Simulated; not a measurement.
## C: biaxial strain +1.67 %, plane normal [111], relaxed out of plane

Take C in the diamond structure (space group Fd-3m, No. 227; a = 3.5716 Å) as the base. Axes: x, y, z lie along the cube axes.

Now apply this change: tensile biaxial strain of 1.67 % in the plane normal to [111], as in epitaxy on a mismatched substrate; the out-of-plane cell vector and the atoms relax.

All numbers come from plane-wave PAW DFT at the PBE level (unnamed code 420 eV), scalar-relativistic without spin-orbit coupling. Γ-centred 16×16×16 mesh, Fermi–Dirac width 0.05 eV.

```tsv
quantity	base	changed	shift
volume per atom	5.69 Å³	5.88 Å³	+0.182 Å³
space group	Fd-3m (No. 227)	R-3m (No. 166)	–
shortest interatomic distance	1.547 Å	1.545 Å	-0.0014 Å
energy relative to the base (free energy F)	0 meV/atom	+12 meV/atom	+12 meV/atom
pressure (mean of the normal stresses, compression positive)	0.00 GPa	-12.68 GPa	-12.68 GPa
band gap	4.13 eV	4.04 eV	-0.09 eV
gap character	–	indirect, Γ → F–Γ (26 % along)	–
smallest direct gap	5.58 eV	5.32 eV	-0.26 eV
valence-band top at Γ (three highest levels, from the VBM)	0.00, 0.00, 0.00 eV	0.00, -0.02, -0.02 eV	–
valley order (the lowest conduction-band minima on the path, energy above the VBM, named in the base's zone)	a point along ⟨100⟩, about 1.2 Å⁻¹ from Γ 4.13 eV	a point along [001], about 1.3 Å⁻¹ from Γ 4.04 eV; Γ 5.32 eV	–
out-of-plane strain	–	-0.17 %	–
ratio −ε⊥/ε∥	–	0.10	–
```

Cost of the whole job for the changed cell (relaxation, final SCF and bands): about 40 core-seconds (a rough figure).

No phonon test of stability was made. k-point labels follow each cell's own Brillouin zone.
